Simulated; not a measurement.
A computed series for V2N: pressure series

Consider V2N (space group P-31m, No. 162; a = 4.850 Å, c = 4.490 Å; a cell from a computed database, its experimental status unchecked).

Cell and atoms are relaxed at each pressure.

Method: plane-wave PAW DFT at the PBEsol level (unnamed code 420 eV), scalar-relativistic without spin-orbit coupling.

Notes on the quantities. enthalpy: H = E + PV relative to the base's energy.

```json
[
 {"change": "base", "enthalpy": "–", "volume per atom": "10.16 Å³"},
 {"change": "pressure −2 GPa", "enthalpy": "-0.13 eV/atom", "volume per atom": "10.24 Å³"},
 {"change": "pressure −1 GPa", "enthalpy": "-0.06 eV/atom", "volume per atom": "10.20 Å³"},
 {"change": "pressure 0.3 GPa", "enthalpy": "+0.02 eV/atom", "volume per atom": "10.15 Å³"},
 {"change": "pressure 0.7 GPa", "enthalpy": "+0.04 eV/atom", "volume per atom": "10.14 Å³"},
 {"change": "pressure 1.5 GPa", "enthalpy": "+0.09 eV/atom", "volume per atom": "10.11 Å³"},
 {"change": "pressure 3 GPa", "enthalpy": "+0.19 eV/atom", "volume per atom": "10.06 Å³"},
 {"change": "pressure 5 GPa", "enthalpy": "+0.31 eV/atom", "volume per atom": "10.00 Å³"},
 {"change": "pressure 7.5 GPa", "enthalpy": "+0.47 eV/atom", "volume per atom": "9.92 Å³"},
 {"change": "pressure 10 GPa", "enthalpy": "+0.62 eV/atom", "volume per atom": "9.84 Å³"}
]
```

Load acts through the strain it causes; cell and atoms are relaxed under it. Stability against distortions was not tested. Competing high-pressure phases were not computed. Starting moments died away, wholly or in part, for the base; another magnetic solution may exist. All final runs are without spin polarisation. An odd electron count without spin: V2N.
